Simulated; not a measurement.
Results of r²SCAN0 (PAW) for GaSe (R3m, No. 160, 4 atoms in the cell; start mp-11342; a measured phase of this formula has another space group).

Run with plane-wave cutoff 520 eV, 8×8×8 k mesh, Fermi–Dirac smearing 0.01 eV, scalar-relativistic PAW data made under PBE.

Cell (relaxed with PBEsol):

```xyz
4
Lattice="1.8735 1.0817 8.1662 -1.8735 1.0817 8.1662 0.0000 -2.1634 8.1662" Properties=species:S:1:pos:R:3 pbc="T T T"
Ga     0.0000     0.0000    23.2782
Ga     0.0000     0.0000     1.2121
Se     0.0000     0.0000     5.7740
Se     0.0000     0.0000    10.5507
```

Question: Estimate the band gap, smallest direct gap on the k points sampled and Γ–Γ gap that the calculation returns.

Answer: 
band gap: 2.91 eV (on the SCF k mesh) (indirect)
smallest direct gap on the k points sampled: 2.94 eV
Γ–Γ gap: 5.11 eV

Note: cell and atoms aren't relaxed at this level (largest force component 0.28 eV/Å, pressure -0.4 GPa); the cell has widely spaced layers and the level no dispersion term, so their spacing and the moduli can rest on weak binding.

Spin–orbit coupling is not included.

Computed values are for the static lattice.

A start named mp-… is a Materials Project structure, which need not be a measured phase.

The program is a quantum-chemistry and plane-wave code.
